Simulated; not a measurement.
A geometry from early in the relaxation of the (110) surface of germanium, SH on every dangling bond (bottom of the slab: built like the top, H on every dangling bond, free).

```xyz
20
Lattice="4.0729 0.0000 0.0000 0.0000 5.7600 0.0000 0.0000 0.0000 32.5000" Properties=species:S:1:pos:R:3 pbc="T T T"
Ge     0.0000    -0.0225     9.4115
Ge     2.0365     4.3425     9.4115
Ge     2.0365     2.8813    11.4216
Ge     0.0000     1.4387    11.4215
Ge     0.0000     0.0006    13.4621
Ge     2.0365     4.3194    13.4621
Ge     2.0365     2.8800    15.5041
Ge     0.0000     1.4400    15.5041
Ge    -0.0008     0.0022    17.5651
Ge     2.0358     4.3179    17.5652
Ge     2.0350     2.8691    19.6175
Ge    -0.0010     1.4509    19.6176
Ge    -0.0040    -0.0376    21.6299
Ge     2.0326     4.3573    21.6300
H      0.0000     0.8877     8.1404
H      2.0365     3.4322     8.1404
S     -0.0198     0.9224    23.6826
H      0.1409     5.4393    24.2224
S      2.0273     3.3968    23.6826
H      2.0972     4.6476    24.2255
```

Model: 20-atom slab, 16.3 Å thick at the start with caps and adatoms, 7x5x1 mesh, Fermi-Dirac 0.025 eV, dipole correction, one frame; start symmetry kept, larger cells not searched; no spin, no spin-orbit, no U.

Problem. Which of the free atoms feel forces over three tenths of the largest in PBE run with an electronic-structure code, and what are they? Held atoms (counted from 1): 7, 8.

Solution. 

```csv
atom,Fx (eV/Å),Fy,Fz
S19,-0.04,0.32,0.02
S17,-0.02,-0.31,0.01
Ge13,-0.02,0.17,-0.16
Ge14,0.00,-0.17,-0.16
H20,0.09,-0.02,-0.08
```
